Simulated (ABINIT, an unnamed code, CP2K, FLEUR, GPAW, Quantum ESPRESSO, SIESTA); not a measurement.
Br (P1, 4 atoms in the cell) computed with different codes at matched settings

Self-consistent single point, at a second geometry (atoms moved at random). First geometry:

```xyz
4
Lattice="2.2402 -3.3353 0.0000 2.2402 3.3353 0.0000 0.0000 0.0000 8.7209" Properties=species:S:1:pos:R:3 pbc="T T T"
Br     3.8577     0.0000     7.7529
Br     2.8630     0.0000     3.3924
Br     1.6174     0.0000     5.3285
Br     0.6228     0.0000     0.9680
```

Second geometry:
```yaml
crystal:
  lattice:
    - [2.24022, -3.33533, 0.00000]
    - [2.24022, 3.33533, 0.00000]
    - [0.00000, 0.00000, 8.72087]
  atoms:
    - { symbol: Br, position: [0.85822, 0.85132, 0.88913] }
    - { symbol: Br, position: [0.65164, 0.64666, 0.38725] }
    - { symbol: Br, position: [0.35252, 0.37044, 0.61148] }
    - { symbol: Br, position: [0.13762, 0.13158, 0.11215] }
```

Shared settings, as the unnamed code writes them: kpoints.mp_grid.grid = 5 5 2; scf.occupations.method = fermi_dirac; scf.occupations.width = 0.0007 Ry. Potentials and cutoffs stand in the table.

| code | model | ΔF from the first geometry (meV/atom) | pressure (GPa) | largest force (eV/Å) | gap on the mesh (eV) | cutoff |
|---|---|---|---|---|---|---|
| CP2K | PBE, GPW, DZVP-MOLOPT-SR-GTH basis, GTH-PBE potentials (GTH_POTENTIALS) | -13.4 | 2.50 | 1.182 | 1.608 | grid 400 Ry |
| Quantum ESPRESSO | PBE, PseudoDojo standard norm-conserving (PBE) pseudopotentials | -5.9 | 1.25 | 0.628 | 1.670 | 50 Ry |
| FLEUR | PBE, all-electron FLAPW (FLEUR), scalar-relativistic valence | -6.4 | – | 0.687 | 1.692 | Kmax 4 1/bohr |
| unnamed code | PBE, PAW files | -5.8 | 1.26 | 0.614 | 1.694 | default |
| GPAW | PBE, GPAW PAW datasets PBE (gpaw-data 1.0.1) | -7.6 | 1.51 | 0.751 | 1.690 | 600 eV |
| SIESTA | GGA PBE, numerical atomic orbitals DZP, PseudoDojo PBE standard norm-conserving potentials (rewritten from UPF to PSML) | -13.8 | -1.25 | 1.253 | 1.633 | grid 350 Ry |
| ABINIT | PBE, norm-conserving pseudopotentials (PseudoDojo nc-sr-05 PBE standard) | -5.9 | 1.24 | 0.628 | 1.670 | 23 Ha |

Size of the force on each atom (eV/Å): Sizes of forces hide their directions.

```
code                Br1    Br2    Br3    Br4
----------------  -----  -----  -----  -----
CP2K              1.182  0.789  0.795  1.168
Quantum ESPRESSO  0.628  0.297  0.302  0.612
FLEUR             0.687  0.342  0.345  0.671
unnamed           0.614  0.283  0.288  0.599
GPAW              0.751  0.396  0.398  0.735
SIESTA            1.253  0.868  0.863  1.235
ABINIT            0.628  0.298  0.302  0.612
```

A dash marks a value that a program does not give, or that is left out as unsure.

Gaps are read on the mesh.

The spread over the programs that give each value: ΔF from the first geometry within 8.0 meV/atom; pressure within 3.75 GPa; largest force within 0.639 eV/Å; gap on the mesh within 0.086 eV.

CP2K and SIESTA use small atom-centred bases, whose incompleteness enters pressures, forces and empty levels differently from a plane-wave cutoff. FLEUR treats all electrons, but the usual bases taken here (sphere radii, linearisation, local orbitals, empty states) were not tested for convergence, so the values are no reference for the others. The unnamed code's pressure is given at a fixed set of plane waves, as the other plane-wave codes print theirs. In the pressure, CP2K (by 1.25) and SIESTA (by 2.50) lie more than 1 GPa from the median of the plane-wave programs. In the force vectors, CP2K (by 0.565), GPAW (by 0.125) and SIESTA (by 0.627) lie more than 0.08 eV/Å from the median of the plane-wave programs.

The starting cell has typed, rounded lattice constants, without a prior relaxation at this level. Its lattice was rescaled by a random factor within 2.5 % of one. For this run, on top of that: atoms moved at random.

Keys are those of the unnamed code.
